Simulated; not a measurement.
Strongest site found for W on several surfaces, against an atom of bcc W.

Host crystals: wurtzite AlN, with a band gap; rock-salt MgO, with a band gap; monolayer 1H MoS2, with a band gap; 4H silicon carbide, with a band gap (PBE, scalar-relativistic without spin-orbit coupling).

All values below come from PBE (plane waves to 420 eV, PAW).

Counted are starts at which the adsorbate stayed whole and on top. Thin slabs; no dispersion, zero-point or thermal terms; positive values mean that W is less stable on the surface than in bcc W, not that it is unbound from the surface.

| surface, area an adsorbate | bonded to | E_ads (eV) | shortest bond to the host (Å) |
|---|---|---|---|
| wurtzite AlN (10-10) (Al + N on top), 31 Å² | 3 Al + 2 N | ? | 2.06 |
| 4H silicon carbide (0001) (H on every top atom), 33 Å² | 3 H | 7.82 | 2.11 |
| rock-salt MgO (100) (Mg + O on top), 36 Å² | 4 Mg + O | ? | 2.02 |
| fcc Cu (100), 26 Å² | 4 Cu | 4.80 | 2.49 |
| monolayer 1H MoS2 basal plane, 79 Å² | Mo + 3 S | ? | ? |

### Question
Complete the blanks.

### Answer

- wurtzite AlN (10-10) (Al + N on top), 31 Å², E_ads (eV): 4.88
- rock-salt MgO (100) (Mg + O on top), 36 Å², E_ads (eV): 7.09
- monolayer 1H MoS2 basal plane, 79 Å², E_ads (eV): 6.38
- monolayer 1H MoS2 basal plane, 79 Å², shortest bond to the host (Å): 2.22
